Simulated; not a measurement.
# A computed series for Li: element substitutions

The parent structure is Li in the bcc (W type) structure (space group Im-3m, No. 229; a = 3.434 Å).

Each row replaces one element on all its sites; cell and atoms are relaxed.

Levels (PAW): PBEsol (420 eV, no SOC); r2SCAN (500 eV, no SOC).

Pressures by level, all at the geometries relaxed with PBEsol:

| case | PBEsol | r2SCAN |
|---|---|---|
| base | 0.0 GPa | 0.5 GPa |
| Li → Yb | 0.0 GPa | ? |
| Li → Cs | 0.0 GPa | 0.3 GPa |
| Li → Rb | 0.0 GPa | 0.3 GPa |

**Question.** Some entries are withheld; estimate them.

**Answer.** 
- Li → Yb, r2SCAN: 1.5 GPa

The state of the 4f shell was not checked for lower solutions. Single points use the geometry relaxed with PBEsol. Their cutoffs differ, which shifts pressures a little. Whether these cells are dynamically stable was not tested. For Yb in this form, whether it has been made was not checked. Seeded moments were not kept for Li → Yb. The final runs are not spin-polarised. This is not the structure that Yb has at room temperature and ambient pressure.
